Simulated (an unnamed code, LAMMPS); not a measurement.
**Ge well of 12 atomic layers along [001] in random Si0.2Ge0.8, interfaces graded over 8 layers**

Cell 17.11 × 17.11 × 51.72 Å, Si73Ge575, 648 atoms. Prepared with Tersoff's 1989 multicomponent potential (SiCGe.tersoff) (LAMMPS): minimisation of the atomic positions in this fixed cell, which is stretched for that potential (pressure -3.2 GPa). 

That structure was relaxed on with PBE, support functions at accuracy medium on the grid of 370 eV in the unnamed code. Basis: localised support functions (accuracy medium) on a full density matrix. k-points: zone centre alone; occupations: Fermi-Dirac, 0.010 eV; spin polarisation not allowed. Spin-orbit coupling is left out.

### Question
What does DFT change in the classical atomic positions, with the cell held fixed?

### Answer
The energy falls by 0.3 meV an atom over 3 steps; atoms move by 0.021 Å root mean square, 0.05 Å at most.
```
quantity                   classical minimum  after DFT steps
-------------------------  -----------------  ---------------
4-fold atoms (%)                       100.0            100.0
spread of bond angles (°)                0.7              0.9
```
